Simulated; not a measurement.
Input:

```xyz
2
Lattice="0.0000 2.8665 2.8665 2.8665 0.0000 2.8665 2.8665 2.8665 0.0000" Properties=species:S:1:pos:R:3 pbc="T T T"
Se     4.2998     4.2998     4.2998
Zn     0.0000     0.0000     0.0000
```

No spin polarisation.

Electron doping at 2.0×10^21 cm⁻³ (0.0942 per cell), with a uniform compensating background at fixed cell and a 300 K Fermi–Dirac width.

All numbers come from PBE/PAW, no spin-orbit coupling. k-mesh 23×23×23 (Γ-centred); smearing 0.0259 eV (Fermi–Dirac).

### Question
What is the computed gap character?

### Answer
Direct at Γ.

### Question
Predict the Fermi level relative to the doped band's edge (positive inside the band; to 0.05 eV).

### Answer
+1.55 eV.

### Question
What is the computed gap between the host's bands?

### Answer
1.12 eV.

Charged cell with a jellium background: band edges are those of the host's band count, and energies are not comparable with the neutral cell. No symmetry-breaking start was tried, so stability is untested.
